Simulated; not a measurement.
TiAl3, point defects

Base system: a 28-atom supercell of TiAl3 (space group I4/mmm, No. 139; a = 3.816 Å, c = 8.551 Å) at its relaxed geometry.

One neutral defect a cell, atoms relaxed at fixed cell.

Level of theory: PBEsol (plane waves to 420 eV, PAW, spin-orbit coupling left out).

Candidates:
(a) Al vacancy
(b) Ti interstitial (started 1.91 Å from the nearest host atom)
(c) B on a Al site

Order them by largest displacement of a host atom from its site in the perfect cell, highest first.

(b) Ti interstitial (started 1.91 Å from the nearest host atom) (0.93 Å), (c) B on a Al site (0.23 Å), (a) Al vacancy (0.05 Å)

In so small a cell the defect repeats every few ångströms: this is an ordered compound, not a dilute defect. The final runs are not spin-polarised.

The program is an electronic-structure code.
